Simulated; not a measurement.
Surface energy of the (210) surface of fcc Pd in its 1x1 cell, outermost plane spacing 0.88 Å in the ideal cut, worked from total energies, which count from the potentials' own zero.

Calculation: PBE (plane waves to 420 eV, PAW).

Slab: 12 atoms, 9.7 Å thick at the start (thin: gaps and levels are the slab's own); k 10x9x1, smearing 0.1 eV, dipole-corrected; all atoms relaxed; held to the part of the start's symmetry that mesh and held atoms allow; no spin, no spin-orbit, no U.

```json
[
 {"quantity": "slab, Pd12", "value": "-83670.6572 eV"},
 {"quantity": "bulk cell, Pd, on the slab's in-plane mesh", "value": "-6972.8526 eV"},
 {"quantity": "area of one face", "value": "17.388 Å²"}
]
```

Q: What surface energy follows, as the mean over the slab's two faces?

A: the slab holds N = 12 bulk cells, so E(slab) − N·E(bulk) = 3.574 eV. Divided by 2A = 34.78 Å² this is 102.8 meV/Å², and with 1 eV/Å² = 16.02 J/m², γ = 1.65 J/m².
